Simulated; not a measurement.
Band offset of AlP/AlAs (001) on GaAs by the potential line-up, from a (001) superlattice of 6 double layers of AlP and 6 of AlAs (both in the zinc blende type), in-plane lattice that of GaAs; the cell holds Al12P6As6. Offsets are the edge of AlAs less that of AlP.

Values marked by level come from PBE (plane waves to 420 eV, PAW); HSE06 (plane waves to 420 eV, PAW). Geometries and values that name no level are of the first. Scalar-relativistic, without spin–orbit coupling; PBE gaps are too small against experiment. Its k-point mesh 6×6×1, Fermi–Dirac width 0.01 eV. HSE06 ran on meshes of its own (5×5×4); its edges and gaps are taken over the mesh and over extra points off it, mostly where PBE has its edges.

```tsv
quantity (eV)	AlP	AlAs
valence edge over the bulk's mean potential (HSE06)	2.177	0.614
conduction edge over the same (HSE06)	4.045	2.709
```

In the superlattice the mean electrostatic potential energy in AlAs lies +1.735 eV against that in AlP (PBE).

Q: Work out the offsets and the type of alignment.

A: Valence: 0.614 − (2.177) + (+1.735) = +0.17 eV. Conduction: 2.709 − (4.045) + (+1.735) = +0.40 eV. The junction is type II (staggered).
